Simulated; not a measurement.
Starting structure for the (21-32) surface of hcp Ti in its 1x1 cell, outermost plane spacing 0.59 Å in the ideal cut.

```yaml
crystal:
  lattice:
    - [5.50203, 0.00000, 0.00000]
    - [2.36297, 7.11305, 0.00000]
    - [0.00000, 0.00000, 26.50000]
  atoms:
    - { symbol: Ti, position: [0.61584, 0.64633, 0.30434] }
    - { symbol: Ti, position: [0.07919, 0.73167, 0.32670] }
    - { symbol: Ti, position: [0.31086, 0.02434, 0.33788] }
    - { symbol: Ti, position: [0.77421, 0.10968, 0.36024] }
    - { symbol: Ti, position: [0.00588, 0.40235, 0.37142] }
    - { symbol: Ti, position: [0.46923, 0.48769, 0.39378] }
    - { symbol: Ti, position: [0.70091, 0.78036, 0.40496] }
    - { symbol: Ti, position: [0.16426, 0.86570, 0.42732] }
    - { symbol: Ti, position: [0.39593, 0.15837, 0.43851] }
    - { symbol: Ti, position: [0.85928, 0.24371, 0.46087] }
    - { symbol: Ti, position: [0.09095, 0.53638, 0.47205] }
    - { symbol: Ti, position: [0.55430, 0.62172, 0.49441] }
    - { symbol: Ti, position: [0.78598, 0.91439, 0.50559] }
    - { symbol: Ti, position: [0.24933, 0.99973, 0.52795] }
    - { symbol: Ti, position: [0.48100, 0.29240, 0.53913] }
    - { symbol: Ti, position: [0.94435, 0.37774, 0.56149] }
    - { symbol: Ti, position: [0.17602, 0.67041, 0.57268] }
    - { symbol: Ti, position: [0.63937, 0.75575, 0.59504] }
    - { symbol: Ti, position: [0.87105, 0.04842, 0.60622] }
    - { symbol: Ti, position: [0.33440, 0.13376, 0.62858] }
    - { symbol: Ti, position: [0.56607, 0.42643, 0.63976] }
    - { symbol: Ti, position: [0.02942, 0.51177, 0.66212] }
    - { symbol: Ti, position: [0.26110, 0.80444, 0.67330] }
    - { symbol: Ti, position: [0.72444, 0.88978, 0.69566] }
```

All values below come from PBE (plane waves to 420 eV, PAW).

Model: 24-atom slab, 10.4 Å thick at the start (thin: gaps and levels are the slab's own), 7x6x1 mesh, Fermi-Dirac 0.1 eV, dipole correction, all atoms relaxed; held to the start's symmetry, so lower structures may exist; no spin, no spin-orbit, no U.

Task: Which atoms move most when this structure relaxes, how far, and what energy is gained?

Result: the energy falls by 0.74 eV. Moves over a fifth of the largest (Å, atoms counted from 1):

```json
[
 {"atom": "Ti1", "Δx": "-0.07", "Δy": "-0.17", "Δz": "0.27"},
 {"atom": "Ti24", "Δx": "0.07", "Δy": "0.17", "Δz": "-0.27"},
 {"atom": "Ti2", "Δx": "0.01", "Δy": "0.15", "Δz": "0.12"},
 {"atom": "Ti23", "Δx": "-0.01", "Δy": "-0.15", "Δz": "-0.12"},
 {"atom": "Ti4", "Δx": "0.12", "Δy": "0.07", "Δz": "0.05"},
 {"atom": "Ti21", "Δx": "-0.12", "Δy": "-0.07", "Δz": "-0.05"},
 {"atom": "Ti5", "Δx": "0.00", "Δy": "0.08", "Δz": "0.05"},
 {"atom": "Ti6", "Δx": "0.00", "Δy": "-0.07", "Δz": "0.07"},
 {"atom": "Ti19", "Δx": "0.00", "Δy": "0.07", "Δz": "-0.07"},
 {"atom": "Ti20", "Δx": "0.00", "Δy": "-0.08", "Δz": "-0.05"},
 {"atom": "Ti3", "Δx": "0.08", "Δy": "-0.02", "Δz": "0.04"},
 {"atom": "Ti9", "Δx": "0.00", "Δy": "-0.07", "Δz": "-0.05"},
 {"atom": "Ti16", "Δx": "0.00", "Δy": "0.07", "Δz": "0.05"},
 {"atom": "Ti22", "Δx": "-0.08", "Δy": "0.02", "Δz": "-0.04"},
 {"atom": "Ti8", "Δx": "-0.03", "Δy": "0.02", "Δz": "-0.05"},
 {"atom": "Ti17", "Δx": "0.03", "Δy": "-0.02", "Δz": "0.05"}
]
```

Path of the relaxation:

```json
[
 {"step": "1", "E − E_final (eV)": "0.737", "largest force component (eV/Å)": "1.148"},
 {"step": "2", "E − E_final (eV)": "0.131", "largest force component (eV/Å)": "0.250"},
 {"step": "3", "E − E_final (eV)": "0.032", "largest force component (eV/Å)": "0.135"},
 {"step": "4", "E − E_final (eV)": "0.003", "largest force component (eV/Å)": "0.058"},
 {"step": "5", "E − E_final (eV)": "0.000", "largest force component (eV/Å)": "0.019"},
 {"step": "6", "E − E_final (eV)": "0.000", "largest force component (eV/Å)": "0.019"}
]
```
